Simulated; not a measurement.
N_O (beta Ga2O3 host)

Calculation: PBE, PAW (plane waves to 420 eV). The supercell holds 160 host sites (1×4×2 repeats of a cell of 20 atoms), with a Γ-point k-point sampling for the final energies. Site at the start: the O(1) site. Finite-size correction: monopole term and site-potential alignment. Dielectric constants: PBE linear response of the host. Host gap at this level: 2.00 eV. Zone-centre sampling of a cell this small can put levels off by half an eV or more. The semilocal functional narrows the gap, so deep levels can fall outside it. Spin–orbit coupling is left out. Each state is the lowest found from its start.

Formation energies E_f are given with the Fermi level at the valence-band maximum. Chemical conditions: Ga-rich (Δμ(O) = -3.04 eV, Δμ(N) = -0.88 eV, bounded by wurtzite GaN; only phases computed here count, gases as isolated molecules at 0 K). Reference phases: N: N2 molecule in a box, O: O2 molecule in a box.

Charges with a result: +1, 0, −1. Others weren't obtained, and one of them could lie lower, also by skipping a charge.

```
charge         moment (μB)  point group  largest move off a lattice site (Å)  image correction with alignment (eV)  E_f, Ga-rich (eV)  above the lowest spin state (eV)
------  ------------------  -----------  -----------------------------------  ------------------------------------  -----------------  --------------------------------
+1*     not spin-polarised           Cs                                 0.70                                     –                  –                              0.00
+1*             fractional            –                                 0.16                                     –                  –                              0.68
0                      1.0           Cs                                 0.12                                  0.00               2.12                              0.00
−1      not spin-polarised           Cs                                 0.10                                  0.13               3.79                              0.00
```

* No formation energy or level is given at charge +1. The lowest state there moves an atom by 0.70 Å and lies 0.68 eV below the weakly distorted one, which speaks against holes merely spread over the valence band. A deep donor level isn't ruled out, and it could also change which charges are stable.

Point groups are those of the whole cell at tolerances of 0.03 and 0.1 Å ("near" where only the looser one holds); none is given for unsettled states.

Starting moments that weren't kept: charge +1 began with 2 μB and ended with 0.1.

Not the lowest form: the same atoms on another site or from another start ended lower, by 0.46 eV at charge −1. The levels below are those of this configuration alone.

Transition levels above the valence-band maximum: ε(0/−1) = 1.67 eV.

Flagged in the runs: a host whose relaxation on this sampling wasn't shown to rest, a strain field that reaches the edge of the cell, zone-centre sampling.
